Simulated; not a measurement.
Start of a relaxation of (ZnSe)7/(CuCl)7 zinc blende (110) superlattice on CuCl:

```
CELL_PARAMETERS angstrom
      3.83544     0.00000     0.00000
      0.00000     5.42382     0.00000
      0.00000     0.00000    28.15093
ATOMIC_POSITIONS crystal
  Zn 0.00000 0.00000 0.00000
  Se 0.50000 0.25000 0.00000
  Zn 0.50000 0.50000 0.07473
  Se 0.00000 0.75000 0.07473
  Zn 0.00000 0.00000 0.14947
  Se 0.50000 0.25000 0.14947
  Zn 0.50000 0.50000 0.22420
  Se 0.00000 0.75000 0.22420
  Zn 0.00000 0.00000 0.29894
  Se 0.50000 0.25000 0.29894
  Zn 0.50000 0.50000 0.37367
  Se 0.00000 0.75000 0.37367
  Zn 0.00000 0.00000 0.44841
  Se 0.50000 0.25000 0.44841
  Cu 0.50000 0.50000 0.51983
  Cl 0.00000 0.75000 0.51983
  Cu 0.00000 0.00000 0.58796
  Cl 0.50000 0.25000 0.58796
  Cu 0.50000 0.50000 0.65608
  Cl 0.00000 0.75000 0.65608
  Cu 0.00000 0.00000 0.72420
  Cl 0.50000 0.25000 0.72420
  Cu 0.50000 0.50000 0.79233
  Cl 0.00000 0.75000 0.79233
  Cu 0.00000 0.00000 0.86045
  Cl 0.50000 0.25000 0.86045
  Cu 0.50000 0.50000 0.92857
  Cl 0.00000 0.75000 0.92857
```

Calculation: PBE (plane waves to 420 eV, PAW). No spin–orbit coupling. Its k-point mesh 6×5×1, Fermi–Dirac width 0.01 eV.

Held fixed: cell quantities a, b, angles; free forces relaxed under 0.02 eV/Å.

Q: What does it relax into, and how much energy is released?

A: The energy falls by 0.352 eV, and the end has space group Pmm2, which the start had and the run cannot lower.

```
CELL_PARAMETERS angstrom
      3.83544     0.00000     0.00000
      0.00000     5.42382     0.00000
      0.00000     0.00000    28.34106
ATOMIC_POSITIONS crystal
  Zn 0.00000 0.98509 0.00384
  Se 0.50000 0.24733 0.99773
  Zn 0.50000 0.45915 0.07383
  Se 0.00000 0.73219 0.07484
  Zn 0.00000 0.96403 0.14952
  Se 0.50000 0.23448 0.14931
  Zn 0.50000 0.46357 0.22420
  Se 0.00000 0.73389 0.22420
  Zn 0.00000 0.96403 0.29889
  Se 0.50000 0.23448 0.29909
  Zn 0.50000 0.45915 0.37458
  Se 0.00000 0.73219 0.37356
  Zn 0.00000 0.98509 0.44457
  Se 0.50000 0.24733 0.45068
  Cu 0.50000 0.50062 0.51736
  Cl 0.00000 0.76385 0.52204
  Cu 0.00000 0.02858 0.58755
  Cl 0.50000 0.27669 0.58964
  Cu 0.50000 0.52954 0.65708
  Cl 0.00000 0.77870 0.65617
  Cu 0.00000 0.02519 0.72420
  Cl 0.50000 0.27680 0.72420
  Cu 0.50000 0.52954 0.79133
  Cl 0.00000 0.77870 0.79224
  Cu 0.00000 0.02858 0.86086
  Cl 0.50000 0.27669 0.85876
  Cu 0.50000 0.50062 0.93104
  Cl 0.00000 0.76385 0.92636
```
